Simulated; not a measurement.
# Sr2Sb (I4/mmm, No. 139)

The numbers are results of PBEsol (PAW), not measurements.

Run with plane-wave cutoff 500 eV, 12×12×12 k mesh, Fermi–Dirac smearing 0.05 eV, scalar-relativistic PAW data made under PBE.

Cell: relaxed at this level.

```json
{
  "volume_per_atom": "36.08 Å³/atom",
  "equilibrium_lattice_constant_a": "4.957 Å",
  "c axis length": "17.620 Å",
  "band_gap": "none"
}
```

Spin–orbit coupling is not included.

Computed values are for the static lattice.
